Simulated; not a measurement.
## A computed series for AlCr2C: element substitutions

The parent structure is AlCr$_{2}$C (space group P6_3/mmc, No. 194; a = 2.8118 Å, c = 12.5992 Å; non-magnetic).

Each row replaces one element on all its sites; cell and atoms are relaxed.

Level of theory: PBEsol, PAW, cutoff 420 eV, no spin-orbit coupling.

Candidates:
(a) C → P
(b) Cr → Ti
(c) Cr → Mo

For the base:

| Quantity | Value |
|---|---|
| c/a ratio | 4.481 |

Order them by c/a ratio, lowest first.

(c) Cr → Mo (4.477), (b) Cr → Ti (4.490), (a) C → P (5.611)

Whether these cells are dynamically stable was not tested. As relaxed here, AlCr2P and AlMo2C are hypothetical phases, not in the database extracts checked. For Ti2AlC in this form, whether it has been made was not checked. Seeded moments were not kept for C → P and the base. The final runs are not spin-polarised. AlCr2P changed shape or symmetry markedly on relaxing and may have left the parent's structure type.
